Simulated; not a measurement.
Data:

```
CELL_PARAMETERS angstrom
      0.00000     2.38348     2.38348
      2.38348     0.00000     2.38348
      2.38348     2.38348     0.00000
ATOMIC_POSITIONS crystal
  Ca 0.00000 0.00000 0.00000
  O  0.50000 0.50000 0.50000
```

No spin polarisation.

Hole doping at 2.0×10^22 cm⁻³ (0.542 per cell), with a uniform compensating background at fixed cell and a 300 K Fermi–Dirac width.

All numbers come from PBEsol, PAW, 420 eV (spin-orbit coupling left out). Settings: 27×27×27 k-points, 0.0259 eV Fermi–Dirac smearing.

Q: What is the computed gap character?

A: Indirect, Γ → X.

Q: Predict the gap between the host's bands.

A: 4.73 eV.

Q: Estimate the Fermi level relative to the doped band's edge (positive inside the band; to 0.05 eV).

A: +0.40 eV.

Charged cell with a jellium background: band edges are those of the host's band count, energies are not comparable with the neutral cell, and many-body gap narrowing is missing. Whether these cells are dynamically stable was not tested. The cell was made from CaO in the rock salt structure (space group Fm-3m, No. 225) by this change: holes 2.0×10^22 cm⁻³.
